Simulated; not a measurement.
Start from BeSe in the zinc blende structure (space group F-43m, No. 216; a = 5.1778 Å). Axes: x, y, z lie along the cube axes.

Structures relaxed with the program, PBE, PAW, cutoff 420 eV, no spin-orbit coupling.

Base:

Simulated powder pattern, Mo Kα, λ = 0.71073 Å (kinematic, ideal powder, no thermal factors, no anomalous dispersion; the 8 strongest lines at most, above 2 %, up to 2θ = 40°):

```json
[
 {"2θ (°)": "13.65", "I/Imax (%)": "100", "hkl": "(111)"},
 {"2θ (°)": "15.78", "I/Imax (%)": "44", "hkl": "(200)"},
 {"2θ (°)": "22.39", "I/Imax (%)": "45", "hkl": "(220)"},
 {"2θ (°)": "26.32", "I/Imax (%)": "49", "hkl": "(311)"},
 {"2θ (°)": "27.51", "I/Imax (%)": "12", "hkl": "(222)"},
 {"2θ (°)": "34.81", "I/Imax (%)": "21", "hkl": "(331)"},
 {"2θ (°)": "35.75", "I/Imax (%)": "16", "hkl": "(420)"},
 {"2θ (°)": "39.29", "I/Imax (%)": "16", "hkl": "(422)"}
]
```

Modification: uniaxial stress, 1 GPa compression along z, with the cell and atoms free to relax against it.

### Question
How do the reflections move or split?

### Answer

Simulated powder pattern, Mo Kα, λ = 0.71073 Å (kinematic, ideal powder, no thermal factors, no anomalous dispersion; the 8 strongest lines at most, above 2 %, up to 2θ = 40°):

```tsv
2θ (°)	I/Imax (%)	hkl
13.67	100	(111)
15.73	29	(200)
15.94	14	(020)
22.32	15	(202)
22.47	30	(220)
26.27	33	(311)
26.52	16	(131)
34.93	14	(331)
```

The indices refer to the base's conventional cell; one index is shown for lines that coincide. The space group is now I-4m2 (No. 119).

Load acts through the strain it causes; cell and atoms are relaxed under it. Stability under load was not tested beyond the relaxation.
